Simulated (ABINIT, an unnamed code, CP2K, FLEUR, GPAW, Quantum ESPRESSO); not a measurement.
## Code comparison for GaCuSe₂ (I-42d, 8 atoms in the cell)

Self-consistent single point, at a second geometry (lattice scaled by 0.98). First geometry:

```
GaCuSe2
1.0
   -2.83162     2.83162     5.61517
    2.83162    -2.83162     5.61517
    2.83162     2.83162    -5.61517
Ga Cu Se
2 2 4
Direct
  0.25000   0.75000   0.50000
  0.50000   0.50000   0.00000
  0.75000   0.25000   0.50000
  0.00000   0.00000   0.00000
  0.12122   0.12500   0.49622
  0.87500   0.37122   0.99622
  0.62878   0.62500   0.50378
  0.37500   0.87878   0.00378
```

Shared settings, as the unnamed code writes them: kpoints.mp_grid.grid = 3 3 3; scf.occupations.method = fermi_dirac; scf.occupations.width = 0.1 eV. Potentials and cutoffs stand in the table.

```csv
code,model,ΔF from the first geometry (meV/atom),pressure (GPa),largest force (eV/Å),cutoff
ABINIT,"PBE, PAW (JTH v2.0 PBE PAW)",21.9,4.86,0.186,30 Ha
FLEUR,"PBE, all-electron FLAPW (FLEUR), scalar-relativistic valence",26.0,–,0.191,Kmax 3.8 1/bohr
unnamed code,"PBE, default PAW files",21.1,4.78,0.190,default
GPAW,"PBE, GPAW PAW datasets PBE (gpaw-data 1.0.1)",26.9,5.57,0.240,850 eV
CP2K,"PBE, GPW, DZVP-MOLOPT-SR-GTH basis, GTH-PBE potentials (GTH_POTENTIALS)",29.2,6.02,0.148,grid 600 Ry
Quantum ESPRESSO,"PBE, PSlibrary PAW (PBE) pseudopotentials",23.1,5.00,0.177,70 Ry
```

A dash marks a value that a program does not give, or that is left out as unsure.

On the unnamed code's run: spin polarisation is off.

The spread over the programs that give each value: ΔF from the first geometry within 8.1 meV/atom; pressure within 1.24 GPa; largest force within 0.092 eV/Å.

GPAW's dataset for Ga keeps the 3d shell frozen in the core (52 valence electrons in the cell, against 72 in Quantum ESPRESSO and CP2K), so its differences from the others are not only those of the codes. CP2K uses small atom-centred bases, whose incompleteness enters pressures, forces and empty levels differently from a plane-wave cutoff. FLEUR treats all electrons, but the usual bases taken here (sphere radii, linearisation, local orbitals, empty states) were not tested for convergence, so the values are no reference for the others. The unnamed code's pressure is given at a fixed set of plane waves, as the other plane-wave codes print theirs; with its correction for the finite basis it is 4.82 GPa. In the pressure, CP2K (by 1.08) lies more than 1 GPa from the median of the plane-wave programs.

The shared mesh is coarse (it stands for a supercell whose shortest vector is 17 Å), so the values are not converged in it.

The starting cell comes from a database of computed structures (which also holds hypothetical and non-ambient phases and stackings), without a prior relaxation at this level. Its lattice was rescaled by a random factor within 2.5 % of one. For this run, on top of that: lattice scaled by 0.98.

Left out of this page: SIESTA (unsound by tests on forces, stress, charge or solver warnings).

Keys are those of the unnamed code.
